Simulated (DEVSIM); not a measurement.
System: TiN/SiON/n-Ge capacitor, at 300 K.

| layer (left to right) | material | thickness (nm) | Nd (cm⁻³) |
|---|---|---|---|
| 1 | SiON | 9.40 | - |
| 2 | Ge | 460 | 1.7e18 |

Metal gate on the left, work function 4.7 eV. Fixed charge at the semiconductor interface 0 cm⁻² (in units of +e); no interface traps.

Constants are typed, rounded textbook-type inputs, not results; the design itself was drawn at random and stands for no fabricated device. Values at 300 K.

| parameter | SiON | Ge |
|---|---|---|
| gap (eV) | 7 | 0.664 |
| affinity (eV) | 1.4 | 4 |
| permittivity | 5.5 | 16 |
| Nc (cm⁻³) | - | 1.04e19 |
| Nv (cm⁻³) | - | 6e18 |

DEVSIM, 1D Poisson equation in equilibrium, Boltzmann statistics, complete ionisation; no quantum confinement or tunnelling. Metal contacts follow the ideal Schottky-Mott rule: no Fermi-level pinning, no interface dipoles.

The gate work function was swept, all else fixed.

```tsv
gate work function (eV)	flat-band voltage (V)
4.4	0.35
4.55	0.50
4.7	0.65
4.85	0.80
5	0.95
```

From the first row to the last the flat-band voltage goes from 0.35 to 0.95.
